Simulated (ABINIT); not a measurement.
**A self-consistent single point of AlB2 (P6mm, 3 atoms in the cell) with ABINIT**

Method: PBEsol, PAW (JTH v2.0 PBE PAW, files made for PBE) (plane waves; ABINIT 10.0.3).

Input as run:

```
# AlB2, JTH v2.0 PBE PAW
pp_dirpath "./"
pseudos "Al.GGA_PBE-JTH.xml, B.GGA_PBE-JTH.xml"
acell 3.0009698522 3.0009698522 3.2502200000 Angstrom
rprim
         0.5000000000   -0.8660254038    0.0000000000
         0.5000000000    0.8660254038    0.0000000000
         0.0000000000    0.0000000000    1.0000000000
natom 3
ntypat 2
znucl 13 5
typat 1 2 2
xred
         0.0000000000    0.0000000000    0.0153840000
         0.3333333333    0.6666666667    0.5000000000
         0.6666666667    0.3333333333    0.5000000000
ecut 571 eV
pawecutdg 1143 eV
pawovlp -1
ixc -116133
occopt 7
tsmear 0.1 eV
nband 10
kptopt 1
ngkpt 8 8 6
nshiftk 1
shiftk 0 0 0
nstep 50
tolvrs 1.0e-10
prtwf 0
prtden 0
enunit 2
```

Log, with long lists cut:

```
 Symmetries : space group P6 m m (#183); Bravais hP (primitive hexag.)

 -outvars: echo values of preprocessed input variables --------
            acell      5.6710111537E+00  5.6710111537E+00  6.1420256716E+00 Bohr
             ecut      2.09838648E+01 Hartree
           enunit           2
              ixc     -116133
         kptrlatt        8    0    0      0    8    0      0    0    6
          kptrlen      3.68521540E+01
            natom           3
            nband          10
            ngfft          24      24      27
          ngfftdg          36      36      36
             nkpt          40
            nstep          50
             nsym          12
           ntypat           2
           occopt           7
        pawecutdg      4.20044789E+01 Hartree
          pawovlp     -1.0000000000E+00
            rprim      5.0000000000E-01 -8.6602540380E-01  0.0000000000E+00
                       5.0000000000E-01  8.6602540380E-01  0.0000000000E+00
                       0.0000000000E+00  0.0000000000E+00  1.0000000000E+00
          spgroup         183
           tolvrs      1.00000000E-10
           tsmear      3.67493254E-03 Hartree
            typat      1  2  2
           useylm           1
             xred      0.0000000000E+00  0.0000000000E+00  1.5384000000E-02
                       3.3333333333E-01  6.6666666667E-01  5.0000000000E-01
                       6.6666666667E-01  3.3333333333E-01  5.0000000000E-01
            znucl       13.00000    5.00000

== DATASET  1 ==================================================================

 Real(R)+Recip(G) space primitive vectors, cartesian coordinates (Bohr,Bohr^-1):
 R(1)=  2.8355056 -4.9112397  0.0000000  G(1)=  0.1763354 -0.1018073  0.0000000
 R(2)=  2.8355056  4.9112397  0.0000000  G(2)=  0.1763354  0.1018073  0.0000000
 R(3)=  0.0000000  0.0000000  6.1420257  G(3)=  0.0000000  0.0000000  0.1628127
 Unit cell volume ucvol=  1.7106583E+02 bohr^3
 Angles (23,13,12)=  9.00000000E+01  9.00000000E+01  1.20000000E+02 degrees

 Coarse grid specifications (used for wave-functions):

 getcut: wavevector=  0.0000  0.0000  0.0000  ngfft=  24  24  27
         ecut(hartree)=     20.984   => boxcut(ratio)=   2.05231

 Fine grid specifications (used for densities):

 getcut: wavevector=  0.0000  0.0000  0.0000  ngfft=  36  36  36
         ecut(hartree)=     42.004   => boxcut(ratio)=   2.00899

   4.26437758E+01                                ecore*ucvol(ha*bohr**3)

_setup2: Arith. and geom. avg. npw (full set) are     785.273     785.251

--- !BeginCycle
solver: {iscf: 17, nstep: 50, nline: 4, wfoptalg: 10, }
tolerances: {tolvrs: 1.00E-10, }
...

     iter   Etot(hartree)      deltaE(h)  residm     nres2
 ETOT  1  -7.8277788954649    -7.828E+00 1.559E-01 7.762E+00
 ETOT  2  -7.8222428376916     5.536E-03 1.803E-02 5.078E-01
 ETOT  3  -7.8190367215660     3.206E-03 4.733E-03 2.410E-02
 ETOT  4  -7.8189919348283     4.479E-05 7.414E-04 4.625E-04
 ETOT  5  -7.8189895729277     2.362E-06 6.727E-04 1.261E-05
 ETOT  6  -7.8189894869753     8.595E-08 1.528E-04 1.023E-06
 ETOT  7  -7.8189894844765     2.499E-09 2.239E-04 4.767E-08
 ETOT  8  -7.8189894841383     3.382E-10 1.081E-04 1.122E-09
 ETOT  9  -7.8189894841430    -4.653E-12 7.129E-05 5.476E-11

 At SCF step    9       nres2   =  5.48E-11 < tolvrs=  1.00E-10 =>converged.

 Cartesian components of stress tensor (hartree/bohr^3)
  sigma(1 1)=  5.48445910E-05  sigma(3 2)=  0.00000000E+00
  sigma(2 2)=  5.48445909E-05  sigma(3 1)=  0.00000000E+00
  sigma(3 3)= -1.07043354E-04  sigma(2 1)=  0.00000000E+00

 ----iterations are completed or convergence reached----

 reduced coordinates (array xred) for    3 atoms
       0.000000000000      0.000000000000      0.015384000000
       0.333333333333      0.666666666667      0.500000000000
       0.666666666667      0.333333333333      0.500000000000
 cartesian forces (eV/Angstrom) at end:
    1     -0.00000000000000    -0.00000000000000    -0.41992641385838
    2     -0.00000000000000     0.00000000000000     0.20996320692919
    3      0.00000000000000     0.00000000000000     0.20996320692919
 frms,max,avg= 1.7143424E-01 4.1992641E-01   0.000E+00  0.000E+00  3.797E-06 e/A
 length scales=  5.671011153704  5.671011153704  6.142025671628 bohr
              =  3.000969852200  3.000969852200  3.250220000000 angstroms
 Fermi (or HOMO) energy (hartree) =   0.40065   Average Vxc (hartree)=  -0.42740
 Eigenvalues (hartree) for nkpt=  40  k points:
 kpt#   1, nband= 10, wtk=  0.00260, kpt=  0.0000  0.0000  0.0000 (reduced coord)
  -0.17422    0.21915    0.34946    0.34946    0.38798    0.53073    0.53073    0.66398
   0.74361    0.75044
      occupation numbers for kpt#   1
   2.00000    2.00000    2.00000    2.00000    2.00000    0.00000    0.00000    0.00000
   0.00000    0.00000
 prteigrs : prtvol=0 or 1, do not print more k-points.

 Fermi (or HOMO) energy (eV) =  10.90221   Average Vxc (eV)= -11.63016
 Eigenvalues (   eV  ) for nkpt=  40  k points:
 kpt#   1, nband= 10, wtk=  0.00260, kpt=  0.0000  0.0000  0.0000 (reduced coord)
  -4.74084    5.96333    9.50942    9.50942   10.55739   14.44184   14.44184   18.06777
  20.23462   20.42043
 prteigrs : prtvol=0 or 1, do not print more k-points.

--- !EnergyTerms
comment             : Components of total free energy in Hartree
kinetic             :  4.58219132757135E+00
hartree             :  6.23499141973208E-01
xc                  : -3.43249932287325E+00
Ewald energy        : -9.70341908732804E+00
psp_core            :  2.49282843070392E-01
local_psp           : -1.19247039750453E+00
spherical_terms     :  1.05447736157061E+00
internal            : -7.81893813352027E+00
'-kT*entropy'       : -4.86409786521885E-05
total_energy        : -7.81898677449892E+00
total_energy_eV     : -2.12765450517153E+02
...

-Cartesian components of stress tensor (GPa)         [Pressure= -2.5948E-02 GPa]
- sigma(1 1)=  1.61358330E+00  sigma(3 2)=  0.00000000E+00
- sigma(2 2)=  1.61358330E+00  sigma(3 1)=  0.00000000E+00
- sigma(3 3)= -3.14932368E+00  sigma(2 1)=  0.00000000E+00

 Calculation completed.
```

The run converged in 9 iterations.

The starting cell has typed, rounded lattice constants, without a prior relaxation at this level. Its lattice was rescaled by up to half a per cent. One atom was moved a little off its site on purpose. The potentials were made for another functional than the one used.

These are the values that this program gave, and no reference: the one-centre exchange-correlation terms come from a truncated expansion.
